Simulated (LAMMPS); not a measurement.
Consider a free-standing liquid film of Si with 25 % of Si sites Ge, 1800 atoms, at 1880 K in molecular dynamics over 100 ps. This potential puts silicon's melting point far above the measured one, so the film is a supercooled, sluggish melt. The bin-to-bin ripples inside it are mostly poorly averaged noise, not layers.

Level of theory: classical MD, pair style tersoff, file SiCGe.tersoff (SiCGe.tersoff-Si(D)-Ge); code LAMMPS.

| z (Å) | number density (Å⁻³), Si | number density (Å⁻³), Ge |
|---|---|---|
| -28.57 | 0.0000 | 0.0000 |
| -27.57 | 0.0001 | 0.0002 |
| -26.56 | 0.0023 | 0.0017 |
| -25.56 | 0.0116 | 0.0056 |
| -24.56 | 0.0319 | 0.0111 |
| -23.56 | 0.0394 | 0.0130 |
| -22.55 | 0.0340 | 0.0075 |
| -21.55 | 0.0398 | 0.0080 |
| -20.55 | 0.0421 | 0.0097 |
| -19.55 | 0.0363 | 0.0083 |
| -18.54 | 0.0354 | 0.0073 |
| -17.54 | 0.0366 | 0.0149 |
| -16.54 | 0.0338 | 0.0086 |
| -15.54 | 0.0367 | 0.0089 |
| -14.53 | 0.0439 | 0.0105 |
| -13.53 | 0.0319 | 0.0109 |
| -12.53 | 0.0317 | 0.0112 |
| -11.53 | 0.0357 | 0.0155 |
| -10.53 | 0.0371 | 0.0098 |
| -9.520 | 0.0332 | 0.0103 |
| -8.520 | 0.0309 | 0.0181 |
| -7.520 | 0.0346 | 0.0128 |
| -6.520 | 0.0309 | 0.0123 |
| -5.510 | 0.0340 | 0.0138 |
| -4.510 | 0.0354 | 0.0118 |
| -3.510 | 0.0339 | 0.0132 |
| -2.510 | 0.0306 | 0.0118 |
| -1.500 | 0.0330 | 0.0143 |
| -0.5000 | 0.0315 | 0.0173 |
| 0.5000 | 0.0279 | 0.0149 |
| 1.500 | 0.0357 | 0.0105 |
| 2.510 | 0.0404 | 0.0103 |
| 3.510 | 0.0386 | 0.0085 |
| 4.510 | 0.0301 | 0.0134 |
| 5.510 | 0.0351 | 0.0136 |
| 6.520 | 0.0403 | 0.0092 |
| 7.520 | 0.0279 | 0.0127 |
| 8.520 | 0.0309 | 0.0198 |
| 9.520 | 0.0323 | 0.0146 |
| 10.53 | 0.0343 | 0.0093 |
| 11.53 | 0.0331 | 0.0128 |
| 12.53 | 0.0416 | 0.0114 |
| 13.53 | 0.0265 | 0.0150 |
| 14.53 | 0.0350 | 0.0106 |
| 15.54 | 0.0418 | 0.0109 |
| 16.54 | 0.0358 | 0.0102 |
| 17.54 | 0.0321 | 0.0096 |
| 18.54 | 0.0407 | 0.0124 |
| 19.55 | 0.0390 | 0.0073 |
| 20.55 | 0.0349 | 0.0078 |
| 21.55 | 0.0372 | 0.0091 |
| 22.55 | 0.0416 | 0.0086 |
| 23.56 | 0.0336 | 0.0118 |
| 24.56 | 0.0198 | 0.0085 |
| 25.56 | 0.0062 | 0.0050 |
| 26.56 | 0.0011 | 0.0013 |
| 27.57 | 0.0002 | 0.0001 |
| 28.57 | 0.0000 | 0.0000 |

The data show:
- number density in the middle: 0.0465 Å⁻³
